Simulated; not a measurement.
## MoTe2 under a change: tensor shear ε_xz = +0.33 %

Start from MoTe$_{2}$ (space group P6_3/mmc, No. 194; a = 3.434 Å, c = 13.329 Å; layered, stacked along the Cartesian z axis). Axes: x lies along a and z along c of the hexagonal cell.

The change: a pure shear with ε_xz = ε_zx = 0.0033, atoms relaxed at fixed cell.

Calculations: DFT with PBEsol-D3(BJ), PAW potentials and a 420 eV plane-wave cutoff, no spin-orbit coupling. Settings: 11×11×3 k-points, 0.05 eV Fermi–Dirac smearing.

The space group changes from P6_3/mmc (No. 194) to C2/c (No. 15) and the shortest interatomic distance hardly moves (from 2.688 Å to 2.687 Å). The energy is nearly the same and the pressure (mean of the normal stresses, compression positive) stays 0.00 GPa. The band gap reads 0.33 eV before the shear, with edges found along the band path, and 0.35 eV after it, with edges found on the k-point mesh. Both are upper bounds, and so small a difference can come from the sampling alone, so it shows no effect of the shear. The stress (xx, yy, zz, yz, xz, xy; compression positive) comes out as (0.00, 0.00, 0.00, 0.00, -0.32, 0.00) GPa.

With Te present, leaving out spin-orbit coupling can change the band edges. The starting cell is relaxed; only the sheared one carries an imposed strain. Stability against distortions was not tested.
